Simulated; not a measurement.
Surface: Si(100) 2x1 dimer surface, one row of 4 dimers, 5 layers, bottom layer H-capped and fixed, every top atom capped by H; cell 7.7 x 15.3 Å; two neighbouring H replaced by SH; about 5 Å thick over the host's atoms, 24 atoms held; the lower dihydride is canted and the layers over it are shifted sideways by a few tenths of an Å, alike in all states. Computed with PBE-D3(BJ) (plane waves to 420 eV, PAW). k mesh 2 x 1 x 1. The slab states were run without spin polarisation. No spin-orbit coupling. Results hold for this slab, coverage and mesh. Electronic energies at 0 K: ends relaxed, saddle points by climbing-image NEB or a search from the band's top, no zero-point energy. The ends were relaxed from one prepared geometry each.

Consider this step: the surface fragment of SnMe4 exchanges a second ligand with a neighbouring S-H group, starting from the surface left by an earlier step (SnMe4 exchanges a ligand with a surface S-H group and alkane forms), after CH4 has left.

Top of the path, atoms near the reaction:

```
atom     x (Å)  y (Å)   z (Å)
------  ------  -----  ------
Si(32)   1.702  8.301   7.795
S(62)   -2.137  8.859   9.074
S(64)    1.401  8.278   9.888
H(65)    0.022  7.473  10.654
Sn(a0)  -2.478  7.614  11.074
C(a5)   -2.708  8.984  12.724
H(a6)   -2.720  8.441  13.676
H(a7)   -1.891  9.712  12.711
H(a8)   -3.666  9.494  12.572
C(a9)   -0.317  6.667  11.695
H(a10)  -1.067  6.250  12.402
H(a11)   0.120  5.782  11.216
H(a12)   0.412  7.162  12.348
C(a13)  -3.654  5.820  11.256
H(a14)  -4.024  5.784  12.288
H(a15)  -4.497  5.888  10.561
H(a16)  -3.043  4.940  11.036
```

A partial Hessian moves only the atoms 64, 65, a0, a5, a9, a10, a11, a12; the rest stay at rest.

Problem. What modes does it give at the top, and is this a first-order saddle within these atoms?

Solution. 1084i, 68, 86, 119, 128, 165, 193, 224, 261, 358, 408, 538, 736, 786, 1035, 1049, 1054, 1186, 1368, 1406, 1451, 2857, 3000, 3079 cm^-1. One clearly imaginary mode, so it is.

Problem. At the start the same atoms give 84, 94, 103, 109, 123, 129, 174, 206, 335, 369, 500, 720, 728, 765, 794, 1041, 1049, 1170, 1404, 1407, 2322, 2983, 3075, 3084 cm^-1. What is the zero-point correction to the barrier, and the harmonic (Vineyard) prefactor?

Solution. Zero-point correction -0.08 eV, half the sum of the real modes at the top less that at the start, which turns the barrier of 1.68 eV into 1.60 eV. Prefactor about 7e+12 per second, the product of the start's frequencies over that of the top's real ones, within this small set of atoms; it goes with the uncorrected barrier, not with the corrected one.

Here SnMe4 is tetramethyltin.
